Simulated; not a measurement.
The parent structure is BPO4 (space group I-4, No. 82).

```
BPO4
1.0
   -2.18926     2.18926     3.33335
    2.18926    -2.18926     3.33335
    2.18926     2.18926    -3.33335
B P O
1 1 4
Direct
  0.25000   0.75000   0.50000
  0.00000   0.00000   0.00000
  0.26474   0.38626   0.39704
  0.61374   0.01078   0.87848
  0.98922   0.86770   0.60296
  0.13230   0.73526   0.12152
```

Cartesian axes are those of the cell as printed.

Level of theory: plane-wave PAW DFT at the PBEsol level (unnamed code 420 eV), spin-orbit coupling left out.

It is then changed as follows: the cell is stretched by 5.76 % along z with no lateral relaxation, atoms relaxed at fixed cell.

Q: Predict the stress tensor and what it implies for the stiffness.

A: Stress of the strained cell less that of the base (GPa, compression positive):
```
  -2.15    0.00    0.00
   0.00   -2.15    0.00
   0.00    0.00   -9.58
```

Then −Δσ_ii/ε with ε = 0.0576 gives secant stiffness values (nonlinear terms included at this strain): C33 ≈ 166 GPa, C13 ≈ 37 GPa and C23 ≈ 37 GPa.

As a check, the harmonic strain energy −½ V₀ Δσ:ε is 18 meV/atom; the computed energy rise is 18 meV/atom.

No phonon test of stability was made.
